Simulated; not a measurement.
A geometry from early in the relaxation of Sc on the 1x1 (100) surface of rock-salt TaC (cut with top plane C + Ta), one in a 2x2 cell, started at the site 'hollow C-C-Ta-Ta'.

```
CELL_PARAMETERS angstrom
      6.32946     0.00000     0.00000
      0.00000     6.32946     0.00000
      0.00000     0.00000    26.00000
ATOMIC_POSITIONS crystal
  C  0.00000 0.00000 0.36889
  C  0.00000 0.50000 0.36889
  C  0.50000 0.00000 0.36889
  C  0.50000 0.50000 0.36889
  Ta 0.25000 0.25000 0.37621
  Ta 0.25000 0.75000 0.37621
  Ta 0.75000 0.25000 0.37621
  Ta 0.75000 0.75000 0.37621
  C  0.25000 0.25000 0.45513
  C  0.25000 0.75000 0.45513
  C  0.75000 0.25000 0.45513
  C  0.75000 0.75000 0.45513
  Ta 0.00000 0.00000 0.45968
  Ta 0.00000 0.50000 0.45968
  Ta 0.50000 0.00000 0.45968
  Ta 0.50000 0.50000 0.45968
  C  0.00000 0.00030 0.54511
  C  0.00000 0.49970 0.54511
  C  0.50000 0.99957 0.54537
  C  0.50000 0.50043 0.54537
  Ta 0.25161 0.25000 0.54093
  Ta 0.25068 0.75000 0.54019
  Ta 0.74839 0.25000 0.54093
  Ta 0.74932 0.75000 0.54019
  C  0.24919 0.25000 0.63149
  C  0.24811 0.75000 0.63068
  C  0.75081 0.25000 0.63149
  C  0.75188 0.75000 0.63068
  Ta 0.00000 0.00019 0.62443
  Ta 0.00000 0.49981 0.62443
  Ta 0.50000 0.99779 0.62559
  Ta 0.50000 0.50221 0.62559
  Sc 0.50000 0.25000 0.73592
```

Set-up: 33 atoms, 6.8 Å thick at the start under the adsorbate (thin: gaps and levels are the slab's own); mesh 5x5x1; 0.1 eV smearing; dipole correction on; one frame; start symmetry kept, larger cells not searched; no spin, no spin-orbit, no U, no dispersion correction.

Which of the free atoms feel forces over three tenths of the largest in PBE, and what are they? Held atoms (counted from 1): 1, 2, 3, 4, 5, 6, 7, 8, 9, 10, 11, 12, 13, 14, 15, 16.



| atom | Fx (eV/Å) | Fy | Fz |
|---|---|---|---|
| Sc33 | 0.00 | 0.00 | -1.82 |
